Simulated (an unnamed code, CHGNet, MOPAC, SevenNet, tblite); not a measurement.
## How well does each level of theory give the equilibrium volume per atom of TeO2 (Pbca, No. 61)?

Reference value: 15.36 Å³/atom (measured, temperature not stated, not corrected to a static lattice, from a published cell, pressure not stated; literature value).

```
level (code)                             value (Å³/atom)  difference (%)
---------------------------------------  ---------------  --------------
GFN1-xTB (tblite)                                  12.51           -18.6
PM7 semi-empirical Hartree-Fock (MOPAC)            13.31           -13.3
CHGNet-r²SCAN                                      15.85            +3.2
SevenNet-0                                         16.29            +6.1
LDA (unnamed code)                                       14.30            -6.9
PBE (unnamed code)                                       16.76            +9.1
PBEsol (unnamed code)                                    15.17            -1.2
r²SCAN (unnamed code)                                    15.93            +3.7
```

The levels aren't ranked against this reference (sources at odds).

The measured value isn't corrected to a static lattice, so vibrations enter the comparison. A static lattice is as a rule a little smaller than the measured one.  GFN1-xTB, PM7 semi-empirical Hartree-Fock (MOPAC): the method was fitted mainly to molecules. GFN1-xTB, PM7 semi-empirical Hartree-Fock (MOPAC): the run uses a supercell at the zone centre in place of a k mesh. Cutoffs differ between the levels. The unnamed code's density-functional and Hartree–Fock values are scalar-relativistic unless marked +SOC, with PAW data made under PBE.

Machine-learned potentials (CHGNet-r²SCAN, SevenNet-0) are trained on DFT data: a solid inside that data is no test of them.

Differences are worked out from the printed values.

The unnamed code is a quantum-chemistry and plane-wave program.
